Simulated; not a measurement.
ZnS under load (space group R3m), PBE with spin-orbit coupling, rigid bands. Condition of this run: biaxial stress in (111) of -1 GPa (compression positive) (the target of the relaxation). Band gap 2.14 eV, N_c = 1.97e18 cm⁻³ and N_v = 2.82e19 cm⁻³ at 300 K, conductivity masses of 0.187 mₑ (electrons) and 0.762 mₑ (holes), both from the conductivity averaged over directions; holes are much lighter along [111] than across it. Take k_BT = 0.02585 eV.

Problem. What thermal injection velocity √(2k_BT/πm) limits a ballistic channel?

Solution. 1.24e7 cm/s for electrons and 6.16e6 cm/s for holes, a ratio of √(m_h/m_e) = 2.02, for dilute carriers.

Problem. A film of it is 8 nm thick. Estimate the confinement energies in an infinite well.

Solution. ħ²π²/(2m t²) = 0.376 eV·nm²/(m/mₑ × t²) gives 31.4 meV for electrons and 7.71 meV for holes, so the gap would widen to about 2.18 eV. Finite barriers and nonparabolic bands lower this, and the mass along the film's normal should replace this average. The heaviest such mass sets the lowest level only among valleys or bands that share the same edge, and this load splits the valence bands.

Problem. Find the intrinsic carrier density and the intrinsic Fermi level.

Solution. n_i = √(N_c N_v) exp(−E_g/2k_BT) = 7.45e18 × exp(−41.39) = 7.9e0 cm⁻³. The level lies (k_BT/2) ln(N_v/N_c) = 34 meV from mid-gap (positive towards the conduction band). Each 0.1 eV added to the gap lowers n_i by a factor of 6.9.

Rigid bands with the computed gap; masses take one relaxation time for all states. Geometry: cell and atoms relaxed with PBEsol.
